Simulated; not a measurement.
L1₂ (Cu3Au-type) Pt3Co, treated with r²SCAN+rVV10 (PAW).

Input file:

Input:
```yaml
crystal:
  lattice:
    - [3.8553762041, 0.0, 0.0]
    - [0.0, 3.8553762041, 0.0]
    - [0.0, 0.0, 3.8553762041]
  atoms:
    - { symbol: Co, position: [0.0, 0.0, 0.0], spin: 2.0 }
    - { symbol: Pt, position: [0.0, 0.5, 0.5], spin: 0.0 }
    - { symbol: Pt, position: [0.5, 0.0, 0.5], spin: 0.0 }
    - { symbol: Pt, position: [0.5, 0.5, 0.0], spin: 0.0 }
basis:
  ecutwfc: 560
  ecutrho_ratio: 4
  xc_grid: 3
kpoints:
  mp_grid: { grid: [14, 14, 14] }
hamiltonian:
  xc: r2scan
  dispersion: rvv10
  pseudopotentials: { kind: paw }
scf:
  occupations: { method: fermi_dirac, width: 0.05 }
  convergence: { dr2_threshold: 0.0000000004 }
output:
  forces: true
  stress: true
  eigenvalues: true
magnetization:
  spin_polarized: true
```

Excerpt of the program's output:

```
Crystal: 4 atoms, lattice volume = 57.306 Å³
Basis set: ecut = 560 eV, 1743 PW (Γ), exchange–correlation on 90×90×90 points (27 copies of the dense FFT grid, shifted against one another)
Bands: 44, of which v1, the nominal top of the filled ones, is band 36 counted from 1 (35 counted from 0)
Symmetry: 48 space group operations
Space group: Pm-3m (ITA 221), of the structure as read, at distance tolerance 3.9e-5 Å
k-points: 120 of 2744
Initial density: superposition of atomic densities (chi_scale 0.1, normalization cell)
Functional: x = r2scan, c = r2scan + rvv10(b = 11.95, C = 0.0093); τ floored in thin density (d = 2e-4 eV/Å³)
spin=Collinear: Kerker preconditioning applied to the charge; magnetization (m = ρ↑ − ρ↓) channel mixes plain (no charge-response kernel on spin).
SCF 1 converged in 23 iterations: F = -42732.721490 eV  dr2 = 5.94e-11
SCF converged after 23 iterations
Magnetization: 2.9955 μB (36.9978 up, 34.0022 down)
Free energy (F): -42732.721490 eV
Internal energy: -42732.695133 eV  (E = F + TS)
E sigma→0 (E₀):  -42732.708312 eV
Fermi energy:    21.902943 eV
--- Forces (eV/Å), atoms counted from 1 ---
  atom   1  Co    -0.00000000     0.00000000    -0.00000000
  atom   2  Pt     0.00000000    -0.00000000    -0.00000000
  atom   3  Pt     0.00000000    -0.00000000    -0.00000000
  atom   4  Pt     0.00000000     0.00000000    -0.00000000
--- Stress (GPa, compression-positive) ---
       -0.013095      -0.000000       0.000000
        0.000000      -0.013095       0.000000
        0.000000       0.000000      -0.013095
  P = ⅓ Tr σ = -0.0131 GPa (-0.131 kbar)
```

The PAW data were made under PBE.

Cost on a shared machine: around 100 core-seconds (rough).

The program is an electronic-structure code.
